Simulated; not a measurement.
Band offset of GaAs/InP (001) on GaAs by the potential line-up, from a (001) superlattice of 6 double layers of GaAs and 6 of InP (both in the zinc blende type), in-plane lattice that of GaAs; the last plane of InP is replaced by that of GaAs, so both interfaces are alike; the cell holds Ga6As7In6P5. Offsets are the edge of InP less that of GaAs.

Values marked by level come from PBE (plane waves to 420 eV, PAW); HSE06 (plane waves to 420 eV, PAW); HSE06 with spin-orbit coupling (plane waves to 420 eV, PAW). Geometries and values that name no level are of the first. Values not marked SOC have no spin–orbit coupling; PBE gaps are too small against experiment. Its k-point mesh 8×8×1, Fermi–Dirac width 0.01 eV. HSE06 ran on meshes of its own (4×4×1, 5×5×4, 5×5×3, 4×4×3); its edges and gaps are taken over the mesh and over extra points off it, mostly where PBE has its edges.

| quantity (eV) | GaAs | InP |
|---|---|---|
| valence edge over the bulk's mean potential (HSE06) | 1.198 | 3.254 |
| conduction edge over the same (HSE06) | 2.193 | 4.508 |

In the superlattice the mean electrostatic potential energy in InP lies -2.206 eV against that in GaAs (PBE).

### Question
Work out the offsets and the type of alignment.

### Answer
Valence: 3.254 − (1.198) + (-2.206) = -0.15 eV. Conduction: 4.508 − (2.193) + (-2.206) = +0.11 eV. At this level the junction is type I (straddling). The conduction offset is small, and HSE06 at this PBE geometry puts the gap of GaAs well below the measured one, so the type of the real junction isn't settled by this.
